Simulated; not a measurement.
Worked example: self-consistent single point of Sn₂Pt (Fm-3m, 3 atoms in the cell) in the unnamed code.

Computed with LDA (PW92) with spin-orbit coupling, PAW files made with PBE (plane waves; the unnamed code).

```
Sn2Pt
1.0
    0.00000     3.24309     3.24309
    3.24309     0.00000     3.24309
    3.24309     3.24309     0.00000
Sn Pt
2 1
Direct
  0.75000   0.75000   0.75000
  0.25000   0.25000   0.25000
  0.00000   0.00000   0.00000
```

Reference input (self-consistent single point, DFT, LDA (PW92), plane waves, PAW files made with PBE): basis.ecutwfc = 30.9 Ry; kpoints.mp_grid.grid = 12 12 12; hamiltonian.xc = lda; hamiltonian.pseudopotentials = {kind: paw} (the program's default PAW files); scf.occupations.method = gaussian; scf.occupations.width = 0.02 Ry. This run's input differs from it in these lines:

Unnamed-code input:
```diff
@@ -19,3 +19,6 @@
     paw: { folder: ./paw }
-    kind: paw
+    kind: paw_fr
+magnetization:
+  noncollinear: true
+  spin_orbit: true
 scf:
```

Output, abridged:

```
SCF iter   1: F=—  HF=-24045.839202 eV  |F-HF|=—  |Δ(HF+E_count)|=         —  Δρ=9.42e-2  dr2=8.53e0  dr2_m=0.00e0 (ungated)  ethr=3.10e-3  |M|=0.00e0 ∫|m|=0.00e0 μB  |m|>n=0.0e0 m-floor=0.0e0 τ_xc=0.0e0  β_m=0.30  ⟨swp⟩=7.1  Hψ=9422  notcnv=0
all-band conjugate gradients solve this SCF's bands
preconditioner: auto → Kerker (q_TF=auto, 2.555 Å⁻¹)
spin=Noncollinear: Kerker preconditioning applied to the charge; magnetization (m_x, m_y, m_z) channels mix plain (no charge-response kernel on spin).
   [... lines left out ...]
SCF iter   9: F=—  HF=-24044.239333 eV  |F-HF|=—  |Δ(HF+E_count)|=   2.07e-7  Δρ=9.86e-6  dr2=1.05e-7  dr2_m=0.00e0 (ungated)  ethr=2.17e-10  |M|=0.00e0 ∫|m|=0.00e0 μB  |m|>n=0.0e0 m-floor=0.0e0 τ_xc=0.0e0  β_m=0.98  ⟨swp⟩=11.1  Hψ=9116  notcnv=0
SCF iter  10: F=-24044.239333 eV  HF=-24044.239333 eV  |F-HF|=4.62e-10  |Δ(HF+E_count)|=   1.21e-8  Δρ=1.06e-6  dr2=1.14e-9  dr2_m=0.00e0 (ungated)  ethr=2.17e-10  |M|=0.00e0 ∫|m|=0.00e0 μB  |m|>n=0.0e0 m-floor=0.0e0 τ_xc=0.0e0  ⟨swp⟩=4.1  Hψ=6125  notcnv=0
SCF 1 converged in 10 iterations: F = -24044.239333 eV  dr2 = 1.14e-9
Magnetization: |M| = 0.0000 μB,  M = (+0.0000, +0.0000, +0.0000) μB
Absolute magnetization: 0.0000 μB (∫|m|)
  site 0: m = (+0.0000, +0.0000, +0.0000) μB, |m| = 0.0000 μB  (R = 1.16 Å)
  site 1: m = (+0.0000, +0.0000, +0.0000) μB, |m| = 0.0000 μB  (R = 1.16 Å)
  site 2: m = (+0.0000, +0.0000, +0.0000) μB, |m| = 0.0000 μB  (R = 1.16 Å)
Free energy (F): -24044.239333 eV
Internal energy: -24044.196088 eV  (E = F + TS)
E sigma→0 (E₀):  -24044.217710 eV
Entropy (-TS):   -0.043245 eV (-14.415 meV/atom)
Fermi energy:    13.725205 eV
--- Forces (eV/Å), atoms counted from 1 ---
  atom   1  Sn     0.00000000    -0.00000000     0.00000000
   [... zero for the other atoms too ...]
--- Stress (GPa, compression-positive) ---
       -4.117912       0.000000       0.000000
        0.000000      -4.117912      -0.000000
       -0.000000      -0.000000      -4.117912
  P = ⅓ Tr σ = -4.1179 GPa (-41.179 kbar)
  The stress holds the Pulay correction. Without it, at fixed plane waves, as pw.x and ABINIT print it: P = -4.1929 GPa
```

The run converged in 10 iterations. Against the reference run the pressure goes from -3.84 to -4.12 GPa.

The starting cell comes from a database of computed structures (which also holds hypothetical and non-ambient phases and stackings), without a prior relaxation at this level. With a pressure of about -4 GPa the cell is away from its equilibrium volume at this level. The unnamed code's pressure includes its estimate of the finite-basis (Pulay) stress.

Cost on one core of a shared machine: roughly 40 s.
